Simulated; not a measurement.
Band offsets of GaP less AlP at a (001) junction, both in the zinc blende type on the lattice of Si strained by +2 %, plain interfaces, from a 6/6 superlattice relaxed at PBE. Every level ran on that geometry; hybrids on coarser meshes.

Methods: PBE (plane waves to 420 eV, PAW); PBE with spin-orbit coupling (plane waves to 420 eV, PAW); HSE06 (plane waves to 420 eV, PAW); HSE06 with spin-orbit coupling (plane waves to 420 eV, PAW). Geometries and values that name no level are of the first. Values not marked SOC have no spin–orbit coupling; PBE gaps are too small against experiment. Its k-point mesh 6×6×1, Fermi–Dirac width 0.01 eV. HSE06 ran on meshes of its own (5×5×4, 4×4×1, 4×4×3); its edges and gaps are taken over the mesh and over extra points off it, mostly where PBE has its edges. The bulk HSE06 runs with spin-orbit coupling used a coarser mesh than those without, so differences of a few hundredths of an eV between the HSE06 rows needn't come from the coupling.

```csv
level,valence offset (eV),conduction offset (eV),alignment
PBE,+0.47,+0.34,type II
PBE+SOC,+0.48,+0.34,type II
"HSE06 edges, PBE line-up",[?],[?],[?]
HSE06,[?],[?],–
HSE06+SOC,[?],[?],[?]
```

### Question
What belongs in the gaps?

### Answer

- HSE06 edges, PBE line-up, valence offset (eV): +0.52
- HSE06 edges, PBE line-up, conduction offset (eV): +0.50
- HSE06 edges, PBE line-up, alignment: type II
- HSE06, valence offset (eV): +0.52
- HSE06, conduction offset (eV): +0.50
- HSE06+SOC, valence offset (eV): +0.53
- HSE06+SOC, conduction offset (eV): +0.53
- HSE06+SOC, alignment: type II

Against the last row, PBE's valence offset differs by -0.06 eV and its conduction offset by -0.19 eV (PBE less that row).
